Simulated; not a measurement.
(SrTiO3)2/(BaTiO3)1 cubic perovskite (001) superlattice on SrTiO3 (BaTiO3 held in this type, which need not be the stable form; untilted and non-polar, as the cell's symmetry holds it, where a distortion can lie lower)

A (001) superlattice of 2 unit cells of SrTiO3 and 1 of BaTiO3 (both in the cubic perovskite type), in-plane lattice that of SrTiO3; the cell holds Sr2O9Ti3Ba1 (BaTiO3 held in this type, which need not be the stable form; untilted and non-polar, as the cell's symmetry holds it, where a distortion can lie lower).

All values below come from PBE (plane waves to 420 eV, PAW). Spin–orbit coupling is left out; the runs are not spin-polarised; PBE gaps are too small against experiment. Its k-point mesh 6×6×2, Fermi–Dirac width 0.01 eV.

The period is 11.95 Å and the in-plane lattice vector is 3.936 Å. The strain of bulk BaTiO3 held on this lattice, in plane and along the normal is -2.06 %, then +1.61 % and the PBE gap of the superlattice over the mesh and listed points off it comes out as 1.81 eV.

```yaml
crystal:
  lattice:
    - [3.93647, 0.00000, 0.00000]
    - [0.00000, 3.93647, 0.00000]
    - [0.00000, 0.00000, 11.95132]
  atoms:
    - { symbol: Sr, position: [0.00000, 0.00000, 0.99967] }
    - { symbol: O, position: [0.50000, 0.50000, 0.99958] }
    - { symbol: Ti, position: [0.50000, 0.50000, 0.16430] }
    - { symbol: O, position: [0.50000, 0.00000, 0.16430] }
    - { symbol: O, position: [0.00000, 0.50000, 0.16430] }
    - { symbol: Sr, position: [0.00000, 0.00000, 0.32894] }
    - { symbol: O, position: [0.50000, 0.50000, 0.32902] }
    - { symbol: Ti, position: [0.50000, 0.50000, 0.49318] }
    - { symbol: O, position: [0.50000, 0.00000, 0.49131] }
    - { symbol: O, position: [0.00000, 0.50000, 0.49131] }
    - { symbol: Ba, position: [0.00000, 0.00000, 0.66430] }
    - { symbol: O, position: [0.50000, 0.50000, 0.66430] }
    - { symbol: Ti, position: [0.50000, 0.50000, 0.83543] }
    - { symbol: O, position: [0.50000, 0.00000, 0.83730] }
    - { symbol: O, position: [0.00000, 0.50000, 0.83730] }
```
